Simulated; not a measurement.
Functionals compared on OH on the 1x1 (101) surface of anatase TiO2 (cut with top plane O), one in a 2x1 cell, started at the site 'top O #2', in the program (plane waves, PAW). The structure was relaxed with PBE; the other rows are single points on it, each with its references at the same level. Cutoff 420 eV (500 eV for r2SCAN). The points keep PBE's geometry, so the relaxation of a polaron and the settling of charge on one site are left out.

Model: 38-atom slab, 9.4 Å thick at the start under the adsorbate (thin: gaps and levels are the slab's own), 3x4x1 mesh, Fermi-Dirac 0.01 eV, dipole correction, 14 atoms held, the rest relaxed; no symmetry held; spin-polarised, ending with about 1.0 μB a cell; orders that need a larger cell were not tried, no spin-orbit, no U, no dispersion correction. At the end it is bonded to Ti. In PBE it is, or lies within 0.03 eV of, the lowest of the starts that converged. These notes are the PBE run's. r2SCAN: The program's check for a lower electronic state was not made. Adsorption energies are against H2O(g) − ½ H2(g). A negative adsorption energy means that the adsorbate is more stable on the surface than in its reference.

```tsv
functional	adsorption energy (eV)	gap of the slab on its k-mesh (eV)	highest filled level below the top vacuum level (eV)	magnetic moment of the cell (μB)	rough cost of the single point
PBE	2.29	0.82	7.09	1.00	–
RPBE	2.39	0.86	6.97	1.00	around 10 core-minutes (rough)
r2SCAN	2.13	1.37	7.27	1.00	very roughly 15 core-minutes
```

The program is a quantum-chemistry and plane-wave code.
